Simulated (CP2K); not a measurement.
## Convergence study of shifted k-point meshes for WS2 (P3m1, 6 atoms in the cell)

```
WS2
1.0
    3.14055     0.00000     0.00000
   -1.57028     2.71980     0.00000
    0.00000     0.00000    12.28304
W S
2 4
Direct
  0.33333   0.66667   0.25407
  0.66667   0.33333   0.75000
  0.33333   0.66667   0.87800
  0.66667   0.33333   0.37800
  0.66667   0.33333   0.12200
  0.33333   0.66667   0.62200
```

Level of theory: CP2K with PBE, GPW, DZVP-MOLOPT-SR-GTH basis, GTH-PBE potentials (GTH_POTENTIALS).

Base settings: CUTOFF = 500 Ry; REL_CUTOFF = 50 Ry; SMEAR/METHOD = FERMI_DIRAC; ELECTRONIC_TEMPERATURE = 580.23 K; KPOINTS/SCHEME = MONKHORST-PACK 4 4 1; GAMMA_CENTERED = T; XC_FUNCTIONAL = PBE; W/BASIS_SET = DZVP-MOLOPT-SR-GTH; W/POTENTIAL = GTH-PBE-q14; S/BASIS_SET = DZVP-MOLOPT-SR-GTH.

In this ladder: GAMMA_CENTERED = default.

Only quantities that move along the ladder and can be compared are tabulated.

The starting cell has typed, rounded lattice constants, without a prior relaxation at this level. Its lattice was rescaled by up to half a per cent. One atom was moved a little off its site on purpose. Spin polarisation is off. Values carry the incompleteness of an atom-centred basis. In the base run, with a pressure of about 4 GPa the cell is away from its equilibrium volume at this level. In the base run, forces exceed 1 eV/Å.

Steps (KPOINTS/SCHEME): MACDONALD 2 2 1 0 0 0.5; MACDONALD 3 3 1 0.1666666667 0.1666666667 0.5; MACDONALD 4 4 1 0 0 0.5; MACDONALD 5 5 1 0.1 0.1 0.5; MACDONALD 5 5 2 0.1 0.1 0; MONKHORST-PACK 6 6 2; MACDONALD 7 7 2 0.07142857143 0.07142857143 0; MONKHORST-PACK 8 8 2; MACDONALD 9 9 2 0.05555555556 0.05555555556 0; MACDONALD 10 10 3 0 0 0.1666666667; MACDONALD 11 11 3 0.04545454545 0.04545454545 0.1666666667; MACDONALD 13 13 3 0.03846153846 0.03846153846 0.1666666667; MONKHORST-PACK 14 14 4; MONKHORST-PACK 16 16 4; MACDONALD 17 17 4 0.02941176471 0.02941176471 0.

Q: What is the coarsest KPOINTS/SCHEME that holds the pressure within 0.1 GPa of the last step, with all finer ones?

A: MACDONALD 5 5 2 0.1 0.1 0; the step before is off by 0.15 GPa.

Q: What is the coarsest KPOINTS/SCHEME that holds the forces within 0.01 eV/Å of the last step, with all finer ones?

A: MONKHORST-PACK 6 6 2; the step before is off by 0.013 eV/Å.

Q: What is the coarsest KPOINTS/SCHEME that holds the free energy within 5 meV/atom of the last step, with all finer ones?

A: MACDONALD 5 5 2 0.1 0.1 0; the step before is off by 5.5 meV/atom.

| KPOINTS/SCHEME | free energy less the last step's (meV/atom) | pressure (GPa) | largest difference of a force vector from the last step's (eV/Å) |
|---|---|---|---|
| MACDONALD 2 2 1 0 0 0.5 | -140.80 | 3.02 | 1.011 |
| MACDONALD 3 3 1 0.1666666667 0.1666666667 0.5 | -12.25 | 4.47 | 0.368 |
| MACDONALD 4 4 1 0 0 0.5 | 0.74 | 4.71 | 0.059 |
| MACDONALD 5 5 1 0.1 0.1 0.5 | -5.49 | 4.55 | 0.029 |
| MACDONALD 5 5 2 0.1 0.1 0 | -0.03 | 4.70 | 0.013 |
| MONKHORST-PACK 6 6 2 | -0.23 | 4.70 | 0.006 |
| MACDONALD 7 7 2 0.07142857143 0.07142857143 0 | 0.09 | 4.70 | 0.001 |
| MONKHORST-PACK 8 8 2 | -0.04 | 4.70 | 0.001 |
| MACDONALD 9 9 2 0.05555555556 0.05555555556 0 | -0.05 | 4.70 | 0.000 |
| MACDONALD 10 10 3 0 0 0.1666666667 | 0.01 | 4.70 | 0.000 |
| MACDONALD 11 11 3 0.04545454545 0.04545454545 0.1666666667 | 0.00 | 4.70 | 0.000 |
| MACDONALD 13 13 3 0.03846153846 0.03846153846 0.1666666667 | 0.00 | 4.70 | 0.000 |
| MONKHORST-PACK 14 14 4 | 0.00 | 4.70 | 0.000 |
| MONKHORST-PACK 16 16 4 | 0.00 | 4.70 | 0.000 |
| MACDONALD 17 17 4 0.02941176471 0.02941176471 0 | 0.00 | 4.70 | 0.000 |
